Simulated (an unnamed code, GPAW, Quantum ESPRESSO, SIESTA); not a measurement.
One structure in several programs: Zn2GaCuSe4 (I-42m, 8 atoms in the cell)

Self-consistent single point.

```
Zn2GaCuSe4
1.0
   -2.85330     2.85330     5.68208
    2.85330    -2.85330     5.68208
    2.85330     2.85330    -5.68208
Zn Ga Cu Se
2 1 1 4
Direct
  0.75000   0.25000   0.50000
  0.25000   0.75000   0.50000
  0.50000   0.50000   0.00000
  0.00000   0.00000   0.00000
  0.12590   0.12590   0.49750
  0.87410   0.37160   0.00000
  0.62840   0.62840   0.50250
  0.37160   0.87410   0.00000
```

Shared settings, as the unnamed code writes them: kpoints.mp_grid.grid = 3 3 3; scf.occupations.method = fermi_dirac; scf.occupations.width = 0.02 eV. Potentials and cutoffs stand in the table.

```json
[
 {"code": "SIESTA", "model": "LDA PW92+U, numerical atomic orbitals DZP, PseudoDojo LDA standard norm-conserving potentials (rewritten from UPF to PSML)", "pressure (GPa)": "-4.06", "largest force (eV/Å)": "0.187", "gap on the mesh (eV)": "0.426", "cutoff": "grid 350 Ry"},
 {"code": "Quantum ESPRESSO", "model": "LDA (PZ)+U, PSlibrary PAW (LDA) pseudopotentials", "pressure (GPa)": "-5.24", "largest force (eV/Å)": "0.095", "gap on the mesh (eV)": "0.241", "cutoff": "70 Ry"},
 {"code": "GPAW", "model": "LDA (Perdew-Wang 92)+U, GPAW PAW datasets LDA (gpaw-data 1.0.1)", "pressure (GPa)": "-5.33", "largest force (eV/Å)": "0.106", "gap on the mesh (eV)": "0.282", "cutoff": "800 eV"},
 {"code": "unnamed code", "model": "LDA (PW92)+U, PAW files made with PBE", "pressure (GPa)": "-5.40", "largest force (eV/Å)": "0.100", "gap on the mesh (eV)": "0.248", "cutoff": "420 eV"}
]
```

Hubbard term: U of 1 eV on Zn 3d (projectors: atomic in Quantum ESPRESSO, orthogonalised atomic in the unnamed code).

Gaps are read on the mesh.

On the unnamed code's run: spin polarisation is off. The U value is a test value, and it acts on the full 3d shell of Zn.

The spread over the programs that give each value: pressure within 1.34 GPa; largest force within 0.092 eV/Å; gap on the mesh within 0.185 eV.

SIESTA uses small atom-centred bases, whose incompleteness enters pressures, forces and empty levels differently from a plane-wave cutoff. The unnamed code's pressure is given at a fixed set of plane waves, as the other plane-wave codes print theirs; with its correction for the finite basis it is -5.36 GPa. The same LDA comes in different parametrisations, which differ slightly. The same U acts on different projectors in each program, which moves gaps, moments and pressures. In the pressure, SIESTA (by 1.27) lies more than 1 GPa from the median of the plane-wave programs. In the gap, SIESTA (by 0.179) lies more than 0.12 eV from the median of the plane-wave programs. In the force vectors, SIESTA (by 0.099) lies more than 0.08 eV/Å from the median of the plane-wave programs.

The starting cell comes from a database of computed structures (which also holds hypothetical and non-ambient phases and stackings), without a prior relaxation at this level.

Keys are those of the unnamed code.
